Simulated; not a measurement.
For SiO2 (coesite, C2/c, No. 15), LDA (PAW) gives:

- volume per atom: 11.21 Å³/atom

Task: What does PBE (plane waves, PAW) give for the same quantity?

Result: 
- equilibrium volume per atom: 11.90 Å³/atom (goes up by 6.2 %)

Changes are worked out from the printed values.

Unless a cell is named, each level is at its own relaxed cell (LDA 11.21, PBE 11.90 Å³/atom).

Caveats: the relaxation could not lower the start's symmetry, so the cell can be a saddle point above a distorted one (LDA, PBE). The program's density-functional and Hartree–Fock values are scalar-relativistic unless marked +SOC, with PAW data made under PBE.
